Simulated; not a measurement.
## Pressure series in KCl

Consider KCl in the rock salt structure (space group Fm-3m, No. 225; a = 6.381 Å).

Cell and atoms are relaxed at each pressure.

Computed with DFT with PBE, PAW potentials and a 420 eV plane-wave cutoff, spin-orbit coupling left out.

Computed cases, in order: pressure −2 GPa; pressure −1 GPa; 0 GPa (base); pressure 0.3 GPa; pressure 0.7 GPa; pressure 1.5 GPa; pressure 3 GPa; pressure 5 GPa; pressure 7.5 GPa; pressure 10 GPa.

**Question.** Between which two neighbouring cases does the gap turn between direct and indirect?

**Answer.** Between pressure 7.5 GPa (6.01 eV, direct at Γ) and pressure 10 GPa (6.14 eV, indirect, Γ → X). The whole series: pressure −2 GPa: 4.47 eV, direct at Γ; pressure −1 GPa: 4.82 eV, direct at Γ; 0 GPa (base): 5.05 eV, direct at Γ; pressure 0.3 GPa: 5.11 eV, direct at Γ; pressure 0.7 GPa: 5.18 eV, direct at Γ; pressure 1.5 GPa: 5.31 eV, direct at Γ; pressure 3 GPa: 5.52 eV, direct at Γ; pressure 5 GPa: 5.76 eV, direct at Γ; pressure 7.5 GPa: 6.01 eV, direct at Γ; pressure 10 GPa: 6.14 eV, indirect, Γ → X.

Load acts through the strain it causes; cell and atoms are relaxed under it. Whether these cells are dynamically stable was not tested. No other phases were tried under pressure. Real KCl turns to the CsCl structure well below 7.5 GPa, so the turn found here belongs to a hypothetical, compressed rock salt cell.
